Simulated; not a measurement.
A periodic model of alpha quartz, O interstitial: The frame is taken from a snapshot of dynamics held at 400 K (mean kinetic temperature of the stretch 413 K), run with the CHGNet potential and a short-range wall. The name is that of the starting crystal, which the dynamics can distort; the cell is held at a set size, which can lie a per cent or two off the relaxed lattice, and any defect was built in by hand and is neutral. The stretch lasted under a few ps.

```
CELL_PARAMETERS angstrom
      9.97429     0.00000     0.00000
      0.00000     8.63799     0.00000
      0.00000     0.00000    10.94445
ATOMIC_POSITIONS crystal
  Si 0.37569 0.23446 0.17499
  Si 0.13736 0.25934 0.99171
  Si 0.23764 0.99148 0.34231
  O  0.02747 0.19302 0.08901
  O  0.09466 0.42226 0.43282
  O  0.32234 0.08274 0.23790
  O  0.26916 0.28735 0.07114
  O  0.13417 0.10712 0.41662
  O  0.38821 0.38140 0.26730
  Si 0.13932 0.73881 0.16303
  Si 0.39424 0.77541 0.98908
  Si 0.50869 0.49294 0.33103
  O  0.28481 0.73328 0.10257
  O  0.33843 0.90292 0.43999
  O  0.08962 0.57506 0.22159
  O  0.04207 0.78789 0.05322
  O  0.38867 0.62612 0.37752
  O  0.14663 0.87745 0.26204
  Si 0.38320 0.23105 0.66433
  Si 0.12902 0.25973 0.49858
  Si 0.25024 0.99903 0.82780
  O  0.00826 0.23924 0.59419
  O  0.08681 0.42723 0.93772
  O  0.33987 0.06341 0.71663
  O  0.26435 0.28301 0.56961
  O  0.15582 0.12699 0.88586
  O  0.37751 0.37145 0.76432
  Si 0.12705 0.72585 0.66634
  Si 0.38225 0.74727 0.49466
  Si 0.47615 0.49945 0.83517
  O  0.27030 0.69530 0.60105
  O  0.35430 0.94594 0.94090
  O  0.05665 0.57578 0.72588
  O  0.02784 0.80043 0.56091
  O  0.37988 0.64514 0.88214
  O  0.15167 0.86061 0.77289
  Si 0.88812 0.24106 0.16293
  Si 0.62585 0.25622 0.00399
  Si 0.74530 0.00383 0.33590
  O  0.53166 0.19866 0.12105
  O  0.51371 0.43246 0.48252
  O  0.84021 0.09130 0.23710
  O  0.77544 0.29021 0.06474
  O  0.64643 0.11072 0.42849
  O  0.90094 0.37511 0.26093
  Si 0.63387 0.74415 0.15866
  Si 0.88382 0.76407 0.99666
  Si 0.99859 0.49611 0.32491
  O  0.78896 0.72554 0.10766
  O  0.84034 0.91342 0.43251
  O  0.56564 0.59853 0.21394
  O  0.54405 0.80486 0.04714
  O  0.89900 0.62540 0.38877
  O  0.64358 0.87815 0.26473
  Si 0.87147 0.26112 0.66636
  Si 0.62379 0.28413 0.49941
  Si 0.73360 0.99427 0.81956
  O  0.53576 0.20200 0.62190
  O  0.55744 0.40974 0.94411
  O  0.82170 0.08517 0.71824
  O  0.76218 0.32812 0.57190
  O  0.65432 0.11645 0.90684
  O  0.89488 0.35330 0.79187
  Si 0.63599 0.72074 0.65720
  Si 0.88826 0.75389 0.49513
  Si 0.98049 0.50008 0.84156
  O  0.78584 0.68740 0.60561
  O  0.83402 0.91912 0.92491
  O  0.57741 0.57703 0.74521
  O  0.52590 0.76201 0.55727
  O  0.88317 0.61808 0.91087
  O  0.63982 0.87061 0.75091
  O  0.65178 0.39059 0.33445
```

Level of theory: PBE, scalar-relativistic without spin-orbit coupling (plane waves to 420 eV, PAW). Sampling: a 2×2×2 Γ-centred mesh; Fermi-Dirac width 0.01 eV; collinear spin, started from moments on atoms next to the defect (it ended at a net 2.0 μB; no other start was tried, so the spin state can be metastable).

Question: What static pressure (without the ions' kinetic part) does the frame have on this sampling and cutoff?

Answer: 1.63 GPa

Question: Predict the force on each atom.

Answer: 
```json
[
 {"atom": "Si1", "Fx": "1.85", "Fy": "1.44", "Fz": "-1.03"},
 {"atom": "Si2", "Fx": "-1.05", "Fy": "-0.03", "Fz": "-0.10"},
 {"atom": "Si3", "Fx": "-0.19", "Fy": "0.23", "Fz": "0.14"},
 {"atom": "O4", "Fx": "-1.18", "Fy": "0.42", "Fz": "0.69"},
 {"atom": "O5", "Fx": "-0.44", "Fy": "0.50", "Fz": "-1.50"},
 {"atom": "O6", "Fx": "-0.03", "Fy": "-1.01", "Fz": "1.25"},
 {"atom": "O7", "Fx": "1.09", "Fy": "0.21", "Fz": "-0.28"},
 {"atom": "O8", "Fx": "0.71", "Fy": "-1.00", "Fz": "-1.22"},
 {"atom": "O9", "Fx": "0.89", "Fy": "-0.45", "Fz": "0.22"},
 {"atom": "Si10", "Fx": "0.18", "Fy": "0.10", "Fz": "-0.33"},
 {"atom": "Si11", "Fx": "-1.20", "Fy": "0.01", "Fz": "2.02"},
 {"atom": "Si12", "Fx": "-3.34", "Fy": "0.30", "Fz": "-1.28"},
 {"atom": "O13", "Fx": "2.29", "Fy": "-0.48", "Fz": "-1.33"},
 {"atom": "O14", "Fx": "-1.62", "Fy": "3.88", "Fz": "-1.95"},
 {"atom": "O15", "Fx": "0.58", "Fy": "0.45", "Fz": "-0.23"},
 {"atom": "O16", "Fx": "-2.63", "Fy": "0.20", "Fz": "-1.33"},
 {"atom": "O17", "Fx": "0.60", "Fy": "0.60", "Fz": "0.57"},
 {"atom": "O18", "Fx": "-0.72", "Fy": "-0.52", "Fz": "0.95"},
 {"atom": "Si19", "Fx": "-0.68", "Fy": "0.57", "Fz": "0.20"},
 {"atom": "Si20", "Fx": "-1.04", "Fy": "0.51", "Fz": "0.41"},
 {"atom": "Si21", "Fx": "0.17", "Fy": "-1.87", "Fz": "0.28"},
 {"atom": "O22", "Fx": "0.09", "Fy": "-0.52", "Fz": "0.31"},
 {"atom": "O23", "Fx": "0.62", "Fy": "-0.50", "Fz": "0.24"},
 {"atom": "O24", "Fx": "-0.05", "Fy": "-0.16", "Fz": "0.18"},
 {"atom": "O25", "Fx": "2.15", "Fy": "0.02", "Fz": "0.52"},
 {"atom": "O26", "Fx": "-0.79", "Fy": "1.56", "Fz": "0.58"},
 {"atom": "O27", "Fx": "0.73", "Fy": "0.74", "Fz": "0.96"},
 {"atom": "Si28", "Fx": "0.43", "Fy": "1.84", "Fz": "0.10"},
 {"atom": "Si29", "Fx": "-0.76", "Fy": "-3.44", "Fz": "0.96"},
 {"atom": "Si30", "Fx": "-1.87", "Fy": "-1.09", "Fz": "0.39"},
 {"atom": "O31", "Fx": "0.90", "Fy": "-0.41", "Fz": "-0.71"},
 {"atom": "O32", "Fx": "-1.02", "Fy": "0.21", "Fz": "-1.56"},
 {"atom": "O33", "Fx": "0.39", "Fy": "0.18", "Fz": "-0.22"},
 {"atom": "O34", "Fx": "0.42", "Fy": "-0.62", "Fz": "0.48"},
 {"atom": "O35", "Fx": "0.64", "Fy": "-0.80", "Fz": "0.53"},
 {"atom": "O36", "Fx": "0.36", "Fy": "-0.19", "Fz": "0.00"},
 {"atom": "Si37", "Fx": "0.47", "Fy": "-1.05", "Fz": "-1.88"},
 {"atom": "Si38", "Fx": "0.66", "Fy": "-0.96", "Fz": "0.94"},
 {"atom": "Si39", "Fx": "-1.59", "Fy": "-0.50", "Fz": "0.08"},
 {"atom": "O40", "Fx": "-1.01", "Fy": "0.33", "Fz": "-0.66"},
 {"atom": "O41", "Fx": "1.27", "Fy": "-0.67", "Fz": "0.00"},
 {"atom": "O42", "Fx": "-0.61", "Fy": "-1.04", "Fz": "0.84"},
 {"atom": "O43", "Fx": "-0.99", "Fy": "0.55", "Fz": "-0.68"},
 {"atom": "O44", "Fx": "0.38", "Fy": "0.80", "Fz": "-1.02"},
 {"atom": "O45", "Fx": "0.33", "Fy": "0.33", "Fz": "0.42"},
 {"atom": "Si46", "Fx": "2.09", "Fy": "2.52", "Fz": "0.06"},
 {"atom": "Si47", "Fx": "2.33", "Fy": "2.33", "Fz": "0.68"},
 {"atom": "Si48", "Fx": "0.29", "Fy": "0.93", "Fz": "1.46"},
 {"atom": "O49", "Fx": "-1.73", "Fy": "-0.60", "Fz": "1.67"},
 {"atom": "O50", "Fx": "-0.29", "Fy": "0.06", "Fz": "-0.05"},
 {"atom": "O51", "Fx": "-0.53", "Fy": "-1.78", "Fz": "0.98"},
 {"atom": "O52", "Fx": "-0.96", "Fy": "-0.37", "Fz": "-1.07"},
 {"atom": "O53", "Fx": "0.43", "Fy": "-0.55", "Fz": "-0.11"},
 {"atom": "O54", "Fx": "0.70", "Fy": "0.92", "Fz": "0.69"},
 {"atom": "Si55", "Fx": "-0.68", "Fy": "-2.64", "Fz": "0.78"},
 {"atom": "Si56", "Fx": "0.17", "Fy": "-2.04", "Fz": "0.75"},
 {"atom": "Si57", "Fx": "1.00", "Fy": "0.75", "Fz": "1.05"},
 {"atom": "O58", "Fx": "0.51", "Fy": "0.79", "Fz": "-1.61"},
 {"atom": "O59", "Fx": "0.05", "Fy": "0.12", "Fz": "-0.05"},
 {"atom": "O60", "Fx": "0.36", "Fy": "1.06", "Fz": "-0.79"},
 {"atom": "O61", "Fx": "-0.36", "Fy": "0.75", "Fz": "-0.51"},
 {"atom": "O62", "Fx": "-1.25", "Fy": "0.76", "Fz": "-0.17"},
 {"atom": "O63", "Fx": "-0.49", "Fy": "0.81", "Fz": "-0.01"},
 {"atom": "Si64", "Fx": "-0.21", "Fy": "-0.08", "Fz": "2.35"},
 {"atom": "Si65", "Fx": "-0.41", "Fy": "0.11", "Fz": "0.71"},
 {"atom": "Si66", "Fx": "0.36", "Fy": "-1.06", "Fz": "0.04"},
 {"atom": "O67", "Fx": "-0.06", "Fy": "0.27", "Fz": "-0.88"},
 {"atom": "O68", "Fx": "0.29", "Fy": "-0.70", "Fz": "-0.44"},
 {"atom": "O69", "Fx": "2.33", "Fy": "1.21", "Fz": "-2.34"},
 {"atom": "O70", "Fx": "0.56", "Fy": "0.13", "Fz": "-0.38"},
 {"atom": "O71", "Fx": "-0.16", "Fy": "-1.12", "Fz": "-1.38"},
 {"atom": "O72", "Fx": "-0.08", "Fy": "-0.53", "Fz": "-0.07"},
 {"atom": "O73", "Fx": "0.34", "Fy": "-0.74", "Fz": "1.68"}
]
```
(forces in eV/Å)
